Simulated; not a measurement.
## Hypothetical diamond Nb, thickness series

The parent structure is Nb in the diamond structure (space group Fd-3m, No. 227; a = 5.905 Å; a hypothetical phase, not in the database extracts checked). Axes: x, y, z lie along the cube axes.

Free-standing slabs (2 atom(s) a layer) normal to [110] with 15 Å of vacuum; in-plane cell held at bulk, atoms relaxed from their places in the cut diamond crystal. The slabs of 5 and 6 layers collapsed to a denser arrangement on relaxation, so the rows don't follow one structure through growing thickness.

Calculations: PBE (PAW; 420 eV plane waves; without spin-orbit coupling).

Notes on the quantities. layer's space group: with vacuum.

```csv
variant,layer's space group,shortest interatomic distance,thickness between the outermost nuclei
base,–,4.832 bohr,–
1 layer,Pmma (No. 51),4.411 bohr,–
2 layers,Pmna (No. 53),4.049 bohr,1.95 Å
3 layers,Pmma (No. 51),4.367 bohr,4.58 Å
4 layers,Pmna (No. 53),4.328 bohr,7.08 Å
5 layers,Pmma (No. 51),4.394 bohr,6.82 Å
6 layers,Pmna (No. 53),4.799 bohr,7.30 Å
7 layers,Pmma (No. 51),4.130 bohr,12.19 Å
```

Stability against distortions was not tested. All final runs are without spin polarisation. Ordinary bcc Nb is non-magnetic, but open structures and thin slabs like these may carry moments, which such runs can't show.
